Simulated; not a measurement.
Consider this model of amorphous carbon (C$_{120}$). The frame is taken from the quench, at a set temperature of 300 K (mean kinetic temperature of the stretch 499 K), run with the CHGNet potential and a short-range wall. The volume is set by the preparation, not predicted. It is a model cell: composition and starting density were chosen by hand, and all elements were melted together. Levels lie close to the Fermi energy in this frame, and no moments were tried. The stretch lasted under a few ps.

```yaml
crystal:
  lattice:
    - [10.72145, 0.00000, 0.00000]
    - [0.00000, 10.72145, 0.00000]
    - [0.00000, 0.00000, 10.72145]
  atoms:
    - { symbol: C, position: [0.44555, 0.24715, 0.73939] }
    - { symbol: C, position: [0.91834, 0.05901, 0.03924] }
    - { symbol: C, position: [0.27248, 0.01743, 0.80272] }
    - { symbol: C, position: [0.15190, 0.31227, 0.05072] }
    - { symbol: C, position: [0.86300, 0.62646, 0.39672] }
    - { symbol: C, position: [0.30748, 0.60123, 0.33432] }
    - { symbol: C, position: [0.81494, 0.37715, 0.00053] }
    - { symbol: C, position: [0.67484, 0.45385, 0.39124] }
    - { symbol: C, position: [0.96239, 0.18805, 0.63320] }
    - { symbol: C, position: [0.37189, 0.02090, 0.38996] }
    - { symbol: C, position: [0.91760, 0.61420, 0.05032] }
    - { symbol: C, position: [0.03092, 0.10802, 0.72886] }
    - { symbol: C, position: [0.83304, 0.41483, 0.54705] }
    - { symbol: C, position: [0.11412, 0.30852, 0.71871] }
    - { symbol: C, position: [0.08162, 0.57429, 0.32318] }
    - { symbol: C, position: [0.04444, 0.97913, 0.73441] }
    - { symbol: C, position: [0.44757, 0.13624, 0.12775] }
    - { symbol: C, position: [0.17638, 0.76079, 0.23556] }
    - { symbol: C, position: [0.24312, 0.04091, 0.39179] }
    - { symbol: C, position: [0.21132, 0.42952, 0.03007] }
    - { symbol: C, position: [0.23265, 0.34884, 0.69165] }
    - { symbol: C, position: [0.95735, 0.16657, 0.50977] }
    - { symbol: C, position: [0.54152, 0.26196, 0.65022] }
    - { symbol: C, position: [0.72350, 0.39749, 0.60849] }
    - { symbol: C, position: [0.34428, 0.43629, 0.99906] }
    - { symbol: C, position: [0.17718, 0.56619, 0.86582] }
    - { symbol: C, position: [0.03602, 0.02842, 0.36159] }
    - { symbol: C, position: [0.06456, 0.13564, 0.43638] }
    - { symbol: C, position: [0.60218, 0.45666, 0.97118] }
    - { symbol: C, position: [0.19198, 0.80573, 0.79727] }
    - { symbol: C, position: [0.54804, 0.33078, 0.97806] }
    - { symbol: C, position: [0.72249, 0.22435, 0.27220] }
    - { symbol: C, position: [0.79606, 0.82630, 0.14538] }
    - { symbol: C, position: [0.42579, 0.13319, 0.43839] }
    - { symbol: C, position: [0.98377, 0.94616, 0.08494] }
    - { symbol: C, position: [0.76653, 0.04619, 0.46904] }
    - { symbol: C, position: [0.98753, 0.57572, 0.40995] }
    - { symbol: C, position: [0.78628, 0.60169, 0.01878] }
    - { symbol: C, position: [0.59680, 0.36935, 0.58643] }
    - { symbol: C, position: [0.60247, 0.21951, 0.91103] }
    - { symbol: C, position: [0.29525, 0.72759, 0.28601] }
    - { symbol: C, position: [0.20887, 0.53313, 0.36603] }
    - { symbol: C, position: [0.51050, 0.16826, 0.83908] }
    - { symbol: C, position: [0.41955, 0.33058, 0.01299] }
    - { symbol: C, position: [0.79260, 0.05104, 0.97795] }
    - { symbol: C, position: [0.49318, 0.04016, 0.82410] }
    - { symbol: C, position: [0.77517, 0.25736, 0.03785] }
    - { symbol: C, position: [0.20701, 0.44973, 0.59638] }
    - { symbol: C, position: [0.41518, 0.82991, 0.85335] }
    - { symbol: C, position: [0.00999, 0.55912, 0.55991] }
    - { symbol: C, position: [0.75570, 0.88017, 0.79642] }
    - { symbol: C, position: [0.52581, 0.56217, 0.94666] }
    - { symbol: C, position: [0.99785, 0.51234, 0.01688] }
    - { symbol: C, position: [0.12663, 0.10318, 0.09570] }
    - { symbol: C, position: [0.32294, 0.22036, 0.45904] }
    - { symbol: C, position: [0.78729, 0.38701, 0.41849] }
    - { symbol: C, position: [0.62145, 0.81943, 0.28318] }
    - { symbol: C, position: [0.77677, 0.26165, 0.38864] }
    - { symbol: C, position: [0.14355, 0.96685, 0.32926] }
    - { symbol: C, position: [0.58770, 0.67715, 0.92853] }
    - { symbol: C, position: [0.56844, 0.40650, 0.45316] }
    - { symbol: C, position: [0.77077, 0.92296, 0.93338] }
    - { symbol: C, position: [0.83618, 0.14836, 0.44722] }
    - { symbol: C, position: [0.32100, 0.25309, 0.73711] }
    - { symbol: C, position: [0.71052, 0.70093, 0.98856] }
    - { symbol: C, position: [0.00645, 0.15894, 0.06206] }
    - { symbol: C, position: [0.82789, 0.93092, 0.68420] }
    - { symbol: C, position: [0.55098, 0.12461, 0.47688] }
    - { symbol: C, position: [0.94322, 0.39511, 0.00839] }
    - { symbol: C, position: [0.12306, 0.60127, 0.75026] }
    - { symbol: C, position: [0.76136, 0.25052, 0.15963] }
    - { symbol: C, position: [0.97815, 0.70742, 0.13462] }
    - { symbol: C, position: [0.38985, 0.55169, 0.94032] }
    - { symbol: C, position: [0.13052, 0.52788, 0.98775] }
    - { symbol: C, position: [0.09852, 0.73041, 0.75273] }
    - { symbol: C, position: [0.51811, 0.73697, 0.27633] }
    - { symbol: C, position: [0.52786, 0.61979, 0.32557] }
    - { symbol: C, position: [0.54475, 0.78579, 0.86407] }
    - { symbol: C, position: [0.92012, 0.83499, 0.12399] }
    - { symbol: C, position: [0.29817, 0.62021, 0.87831] }
    - { symbol: C, position: [0.59235, 0.98725, 0.76249] }
    - { symbol: C, position: [0.73588, 0.82756, 0.02236] }
    - { symbol: C, position: [0.62979, 0.86102, 0.78940] }
    - { symbol: C, position: [0.02144, 0.28713, 0.03574] }
    - { symbol: C, position: [0.64340, 0.11422, 0.26794] }
    - { symbol: C, position: [0.36145, 0.21276, 0.07587] }
    - { symbol: C, position: [0.42561, 0.54256, 0.34252] }
    - { symbol: C, position: [0.44672, 0.41602, 0.40566] }
    - { symbol: C, position: [0.08006, 0.67067, 0.22044] }
    - { symbol: C, position: [0.24367, 0.14870, 0.78992] }
    - { symbol: C, position: [0.65120, 0.05670, 0.65447] }
    - { symbol: C, position: [0.16314, 0.88998, 0.21277] }
    - { symbol: C, position: [0.65187, 0.57224, 0.33275] }
    - { symbol: C, position: [0.43762, 0.91431, 0.35988] }
    - { symbol: C, position: [0.74062, 0.77302, 0.25628] }
    - { symbol: C, position: [0.71561, 0.16663, 0.96127] }
    - { symbol: C, position: [0.17039, 0.93154, 0.77902] }
    - { symbol: C, position: [0.22136, 0.20098, 0.08404] }
    - { symbol: C, position: [0.40624, 0.79869, 0.29265] }
    - { symbol: C, position: [0.84187, 0.68744, 0.51118] }
    - { symbol: C, position: [0.39000, 0.96027, 0.82971] }
    - { symbol: C, position: [0.12636, 0.54231, 0.63826] }
    - { symbol: C, position: [0.54299, 0.11043, 0.19557] }
    - { symbol: C, position: [0.00620, 0.31505, 0.64785] }
    - { symbol: C, position: [0.20386, 0.14964, 0.44716] }
    - { symbol: C, position: [0.23586, 0.44142, 0.46827] }
    - { symbol: C, position: [0.93613, 0.68246, 0.59248] }
    - { symbol: C, position: [0.75490, 0.64818, 0.31263] }
    - { symbol: C, position: [0.59833, 0.16022, 0.59434] }
    - { symbol: C, position: [0.30910, 0.75145, 0.84089] }
    - { symbol: C, position: [0.95033, 0.89099, 0.68079] }
    - { symbol: C, position: [0.99455, 0.76690, 0.68220] }
    - { symbol: C, position: [0.63773, 0.04763, 0.39727] }
    - { symbol: C, position: [0.95091, 0.42917, 0.59618] }
    - { symbol: C, position: [0.57439, 0.92168, 0.35926] }
    - { symbol: C, position: [0.11304, 0.97131, 0.12262] }
    - { symbol: C, position: [0.33224, 0.35020, 0.44034] }
    - { symbol: C, position: [0.75145, 0.00043, 0.60055] }
    - { symbol: C, position: [0.73166, 0.47834, 0.99368] }
    - { symbol: C, position: [0.12318, 0.18297, 0.77674] }
```

These are PBE-D3(BJ), scalar-relativistic without spin-orbit coupling (plane waves to 420 eV, PAW) values and carry that method's errors. Sampling: one k-point at (1/4, 1/4, 1/4); Fermi-Dirac width 0.05 eV; no spin polarisation. One k-point is coarse where levels lie close to the Fermi energy, as here: forces can move by some tenths of an eV/Å on a denser mesh.

Q: What static pressure (without the ions' kinetic part) does the frame have on this sampling and cutoff?

A: 21.9 kbar

Q: Give the DFT forces beside those of the CHGNet potential, and the mean absolute difference of the components.

A: 
| atom | Fx | Fy | Fz | Fx CHGNet | Fy CHGNet | Fz CHGNet |
|---|---|---|---|---|---|---|
| C1 | 2.64 | -0.95 | 1.82 | 1.53 | -0.52 | 0.54 |
| C2 | -0.70 | -0.17 | 0.20 | -0.93 | -0.72 | -0.13 |
| C3 | -1.33 | -0.79 | 0.37 | -1.17 | -1.01 | 0.22 |
| C4 | 1.13 | 0.25 | 0.73 | 1.24 | -0.29 | 0.37 |
| C5 | 0.75 | 0.36 | 1.34 | 0.03 | 0.65 | 0.72 |
| C6 | 1.86 | 0.41 | -2.52 | 1.90 | 0.89 | -1.36 |
| C7 | -0.02 | 1.91 | 0.40 | -0.39 | 0.79 | -0.07 |
| C8 | -2.11 | 2.18 | -1.16 | -1.41 | 0.62 | -0.73 |
| C9 | 1.25 | 0.82 | 5.58 | 0.37 | 0.83 | 1.78 |
| C10 | 0.09 | 0.46 | 0.15 | -0.48 | 0.16 | 0.05 |
| C11 | 1.29 | -0.26 | 1.66 | 0.90 | 0.03 | 1.21 |
| C12 | -1.77 | 0.62 | -1.68 | -0.45 | -0.03 | -0.87 |
| C13 | -2.97 | -0.53 | 0.12 | -1.41 | -0.51 | 0.24 |
| C14 | 1.39 | -2.10 | 2.09 | 0.77 | -1.36 | 1.25 |
| C15 | 2.07 | 0.14 | 0.10 | 1.12 | 0.22 | 0.34 |
| C16 | 0.53 | -2.54 | -0.80 | 0.96 | -1.33 | -0.20 |
| C17 | 2.31 | -0.73 | 1.79 | 1.16 | -0.02 | 1.04 |
| C18 | 0.80 | -0.80 | 0.49 | 0.37 | 0.44 | -0.44 |
| C19 | -0.92 | -3.16 | -1.41 | -0.77 | -1.73 | -0.83 |
| C20 | 1.05 | -0.55 | -0.68 | -0.18 | 0.31 | -0.79 |
| C21 | -0.02 | 0.31 | -1.02 | -0.60 | 0.79 | -0.90 |
| C22 | 0.13 | -2.00 | -4.41 | -0.12 | -0.98 | -1.67 |
| C23 | -0.94 | 2.64 | 0.37 | -0.70 | 2.31 | 0.10 |
| C24 | -1.39 | -0.83 | 0.58 | -1.06 | -0.43 | 0.52 |
| C25 | -0.92 | 0.73 | 0.11 | -0.62 | 0.47 | -0.17 |
| C26 | 0.51 | 0.41 | 2.98 | 1.06 | 0.36 | 1.37 |
| C27 | -0.45 | 0.96 | -0.86 | 1.22 | 0.86 | 0.53 |
| C28 | -0.55 | 0.32 | 0.80 | -0.39 | -0.65 | 0.29 |
| C29 | -0.24 | -0.20 | 0.55 | -0.14 | -0.18 | 0.39 |
| C30 | 0.84 | 0.24 | 0.74 | 0.86 | 0.43 | 0.28 |
| C31 | 0.27 | 1.54 | -1.27 | 0.26 | 0.85 | -0.69 |
| C32 | -0.71 | -1.24 | 0.85 | 0.16 | -0.34 | 0.16 |
| C33 | -2.70 | 0.08 | 1.54 | -1.17 | 0.52 | -0.53 |
| C34 | -0.04 | -0.21 | 0.48 | 0.49 | 0.03 | 0.43 |
| C35 | -1.04 | -1.18 | -0.31 | -0.97 | -0.10 | 0.01 |
| C36 | -1.95 | -0.52 | -0.20 | -1.46 | 0.74 | -0.28 |
| C37 | -0.05 | -0.22 | -0.42 | 0.61 | -0.29 | 0.76 |
| C38 | -0.28 | -1.49 | -0.82 | -0.01 | -0.71 | -0.33 |
| C39 | 1.65 | 1.08 | -2.31 | 1.25 | -0.07 | -0.01 |
| C40 | 1.08 | 0.10 | 2.59 | 0.59 | -0.47 | 1.55 |
| C41 | -0.97 | -1.09 | 0.56 | -0.12 | -0.55 | 0.18 |
| C42 | -4.21 | -0.64 | 1.35 | -3.58 | -1.14 | 1.26 |
| C43 | -2.43 | 0.41 | -2.10 | -1.45 | 0.65 | -0.84 |
| C44 | -0.55 | -1.80 | 0.88 | -0.85 | -1.44 | 1.14 |
| C45 | 1.19 | 1.09 | -0.62 | 0.47 | -0.09 | -0.19 |
| C46 | 0.45 | -0.66 | -0.34 | 0.70 | -0.21 | -0.22 |
| C47 | -1.49 | -0.11 | 1.24 | -0.85 | -0.64 | 0.33 |
| C48 | 1.86 | -1.32 | -0.95 | 1.43 | -0.58 | -0.24 |
| C49 | -0.75 | -0.57 | -1.08 | -0.76 | -0.39 | -0.61 |
| C50 | -0.01 | -0.17 | -0.33 | -0.33 | -0.17 | -0.24 |
| C51 | 4.31 | 1.60 | 0.97 | 1.87 | 0.43 | 0.91 |
| C52 | -0.89 | 0.57 | 0.02 | -0.54 | 0.45 | -0.07 |
| C53 | -0.62 | 1.62 | -0.39 | -0.05 | 0.66 | -0.10 |
| C54 | 1.27 | 0.88 | 0.74 | 1.12 | 0.65 | 0.10 |
| C55 | -0.76 | 1.28 | 0.16 | -0.90 | 1.30 | -0.04 |
| C56 | 1.33 | -0.99 | 0.91 | -0.11 | -0.56 | 0.01 |
| C57 | -1.87 | 2.05 | 2.04 | -0.42 | 1.04 | 1.11 |
| C58 | 2.27 | -1.78 | -1.32 | 0.70 | -0.55 | -0.52 |
| C59 | 2.35 | 0.15 | 0.22 | 0.46 | 0.35 | -0.14 |
| C60 | 1.77 | 1.20 | 0.90 | 1.04 | 0.73 | -0.01 |
| C61 | -0.78 | -1.50 | 1.96 | -0.70 | -0.64 | 0.88 |
| C62 | -1.27 | -2.89 | 0.39 | -0.18 | -0.87 | 0.03 |
| C63 | 0.18 | 2.01 | 0.26 | 0.06 | 0.98 | -0.06 |
| C64 | -2.53 | 0.95 | 0.47 | -0.97 | 0.23 | 0.28 |
| C65 | -2.96 | -0.64 | -1.55 | -2.20 | 0.00 | -0.87 |
| C66 | -0.29 | -1.07 | -0.97 | -0.27 | -0.66 | -0.61 |
| C67 | -4.87 | -0.10 | 0.00 | -1.88 | -0.85 | 0.52 |
| C68 | 0.17 | 0.55 | -1.35 | 0.59 | -0.52 | -1.12 |
| C69 | 0.69 | -2.27 | 0.64 | 0.70 | -1.44 | 0.67 |
| C70 | -0.38 | -0.26 | 0.51 | -0.22 | -0.49 | 1.15 |
| C71 | 0.70 | 1.23 | -1.61 | 0.28 | 0.53 | -0.61 |
| C72 | -0.41 | -0.65 | -0.22 | -0.41 | -0.47 | -0.29 |
| C73 | 0.83 | -2.46 | 0.90 | 0.53 | -1.55 | 0.73 |
| C74 | -0.45 | -1.36 | -2.22 | -0.02 | -1.28 | -1.09 |
| C75 | -1.88 | -0.86 | -1.51 | -1.11 | -1.16 | -0.96 |
| C76 | 0.04 | 0.40 | 0.60 | 0.15 | 0.31 | -0.23 |
| C77 | 1.30 | -2.56 | -2.41 | 0.86 | -1.56 | -0.81 |
| C78 | -0.54 | 1.19 | -1.86 | -0.69 | 0.65 | -0.37 |
| C79 | 5.13 | 0.09 | -0.28 | 2.58 | -0.22 | 0.35 |
| C80 | 2.05 | 1.40 | -0.07 | 0.47 | 1.11 | -0.23 |
| C81 | 1.39 | 0.55 | -3.00 | 0.25 | 0.77 | -2.07 |
| C82 | 1.68 | 3.04 | -0.89 | 1.63 | 1.00 | 0.42 |
| C83 | -4.27 | -0.56 | 1.47 | -0.98 | 0.80 | -0.09 |
| C84 | 1.01 | 1.36 | -0.36 | 0.48 | 0.87 | 0.03 |
| C85 | -0.33 | 0.58 | 2.38 | -0.39 | -0.52 | 1.30 |
| C86 | -1.68 | 0.86 | -0.67 | -1.35 | 0.80 | -0.66 |
| C87 | 1.00 | -1.67 | 2.30 | 0.39 | -1.64 | 1.66 |
| C88 | -1.92 | 2.96 | -0.87 | -0.22 | 2.27 | -1.05 |
| C89 | -0.48 | 0.77 | -0.69 | -0.57 | 0.38 | -0.38 |
| C90 | 2.63 | -0.33 | 0.36 | 2.17 | -0.53 | -0.02 |
| C91 | -1.58 | -1.76 | 3.12 | -0.87 | -2.05 | 2.84 |
| C92 | -0.24 | 2.68 | 1.30 | -0.54 | 1.55 | 0.93 |
| C93 | 1.15 | -1.38 | 1.05 | 1.42 | -0.58 | 0.71 |
| C94 | 1.48 | -0.40 | -1.93 | 1.98 | 0.00 | -0.79 |
| C95 | 0.50 | -1.08 | -1.41 | -0.32 | -0.59 | -0.71 |
| C96 | 1.60 | -2.82 | -0.41 | 1.28 | -0.29 | 0.54 |
| C97 | -0.82 | 2.80 | -0.01 | -0.79 | 2.62 | -0.20 |
| C98 | 1.07 | -0.01 | -0.45 | 1.00 | 0.12 | -0.40 |
| C99 | -1.56 | 2.01 | 1.41 | -1.67 | 1.08 | 0.61 |
| C100 | -1.16 | 1.33 | -0.52 | -0.19 | 0.17 | -0.86 |
| C101 | -0.34 | 0.63 | 0.55 | -0.46 | 0.40 | 0.11 |
| C102 | -1.05 | 0.74 | -1.35 | -1.07 | 0.59 | -2.01 |
| C103 | -2.58 | 0.54 | -2.87 | -1.13 | 0.27 | -1.27 |
| C104 | -2.43 | 4.26 | 0.08 | -0.34 | 1.58 | 0.29 |
| C105 | -0.44 | 0.26 | 0.25 | -0.40 | -0.25 | -0.41 |
| C106 | -0.67 | -0.59 | 0.47 | -0.50 | -0.81 | 0.20 |
| C107 | 1.37 | -1.55 | 2.32 | 1.18 | -1.34 | 1.18 |
| C108 | 1.71 | 1.06 | -0.46 | 1.41 | 0.80 | 0.08 |
| C109 | -1.04 | -0.84 | 0.24 | -0.76 | -0.78 | -0.35 |
| C110 | -0.61 | -0.49 | 0.25 | -0.11 | -0.60 | 0.40 |
| C111 | 5.15 | 1.48 | 2.27 | 2.11 | 1.17 | 1.41 |
| C112 | -2.02 | -0.05 | -1.86 | -1.51 | 0.10 | -1.16 |
| C113 | 0.16 | -2.09 | -0.50 | 0.52 | -1.53 | -0.23 |
| C114 | 1.86 | -1.20 | 0.08 | 0.10 | -0.57 | -0.44 |
| C115 | 0.62 | 0.04 | -1.27 | -0.32 | 1.14 | -0.16 |
| C116 | -1.95 | -0.05 | -1.67 | -1.00 | -0.44 | -0.58 |
| C117 | 1.84 | -0.14 | 0.45 | 0.88 | 0.06 | 0.01 |
| C118 | 3.12 | -1.76 | -1.04 | 1.01 | -0.29 | -1.40 |
| C119 | 1.31 | 0.68 | -0.34 | 0.99 | 0.42 | -0.15 |
| C120 | -1.01 | 2.12 | -0.87 | -1.11 | 1.27 | -0.66 |
(forces in eV/Å)
Mean absolute difference 0.639 eV/Å against an r.m.s. DFT component of 1.51 eV/Å.
